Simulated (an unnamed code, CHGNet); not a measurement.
Si (diamond structure), {100} plane, cut in the gap of 1.37 Å, slip along 1/2<110>

One fault in a tilted periodic cell of 12 layers (16.410 Å high, held); atoms relax along the normal alone, which with the held height raises the peaks somewhat. Slip vector 3.868 Å long. Levels: PBE (unnamed code, plane waves, PAW) and the machine-learned potential CHGNet 0.3.0.

Scalar-relativistic, no spin-orbit coupling.

```json
[
 {"fraction of slip": "0.000", "CHGNet γ (mJ/m²)": "0", "PBE γ (mJ/m²)": "0"},
 {"fraction of slip": "0.083", "CHGNet γ (mJ/m²)": "79", "PBE γ (mJ/m²)": "111"},
 {"fraction of slip": "0.167", "CHGNet γ (mJ/m²)": "286", "PBE γ (mJ/m²)": "445"},
 {"fraction of slip": "0.250", "CHGNet γ (mJ/m²)": "553", "PBE γ (mJ/m²)": "993"},
 {"fraction of slip": "0.333", "CHGNet γ (mJ/m²)": "826", "PBE γ (mJ/m²)": "[?]"},
 {"fraction of slip": "0.417", "CHGNet γ (mJ/m²)": "1020", "PBE γ (mJ/m²)": "2260"},
 {"fraction of slip": "0.500", "CHGNet γ (mJ/m²)": "1080", "PBE γ (mJ/m²)": "[?]"},
 {"fraction of slip": "0.583", "CHGNet γ (mJ/m²)": "1020", "PBE γ (mJ/m²)": "2260"},
 {"fraction of slip": "0.667", "CHGNet γ (mJ/m²)": "826", "PBE γ (mJ/m²)": "[?]"},
 {"fraction of slip": "0.750", "CHGNet γ (mJ/m²)": "553", "PBE γ (mJ/m²)": "994"},
 {"fraction of slip": "0.833", "CHGNet γ (mJ/m²)": "286", "PBE γ (mJ/m²)": "444"},
 {"fraction of slip": "0.917", "CHGNet γ (mJ/m²)": "79", "PBE γ (mJ/m²)": "111"}
]
```

### Question
Fill in the missing entries.

### Answer

- 0.333, PBE γ (mJ/m²): 1660
- 0.500, PBE γ (mJ/m²): 2470
- 0.667, PBE γ (mJ/m²): 1660

At the PBE peak CHGNet gives 44 % of the PBE energy.
